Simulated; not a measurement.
The reference is Mg$_{2}$Si (space group Fm-3m, No. 225; a = 6.365 Å). Axes: x, y, z lie along the cube axes.

Computed with DFT with PBE, PAW potentials and a 420 eV plane-wave cutoff, no spin-orbit coupling.

Before the change:

```
Item               Result
---------------  --------
Band gap          0.22 eV
Volume per atom  21.49 Å³
```

Modification: biaxial strain −2.73 %, plane normal [001], relaxed out of plane (Cartesian); in-plane vectors clamped, the third vector and the atoms free.

Q: Estimate the effect on the band gap.

A: The band gap becomes zero (base: 0.22 eV).

Q: Estimate the effect on the volume per atom.

A: The volume per atom drops by 0.92 Å³ to 20.57 Å³.

Q: What does the calculation give for the energy relative to the base after the change?

A: The energy rises by 14 meV/atom.

Stability against distortions was not tested. The final runs are not spin-polarised. Gaps under 0.05 eV, about the width of the smearing, are given as zero. A zero or small gap of Mg2Si can be the functional's error rather than a property of the material.
